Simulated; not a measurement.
Consider Ag in the fcc (Cu type) structure (space group Fm-3m, No. 225; a = 4.1489 Å; relaxed with 0.1 eV smearing). Axes: x, y, z lie along the cube axes.

Method: Kohn–Sham DFT with the PBE functional, run with PAW and 420 eV plane waves, no SOC, earlier PAW set.

Base values:

Shortest interatomic distance: 2.934 Å

One thing is altered: the cell is stretched by 0.99 % along x with no lateral relaxation, atoms relaxed at fixed cell.

Question: What does the calculation give for the stress after the change?

Answer: The stress (xx, yy, zz, yz, xz, xy; compression positive) is (-1.1, -0.8, -0.8, 0.0, 0.0, 0.0) GPa.

Question: Estimate the effect on the energy relative to the base.

Answer: The energy increases by 0.6 meV/atom.

Question: What does the calculation give for the shortest interatomic distance after the change?

Answer: The shortest interatomic distance stays 2.934 Å.

The cells carry an imposed strain or load. No phonon test of stability was made.
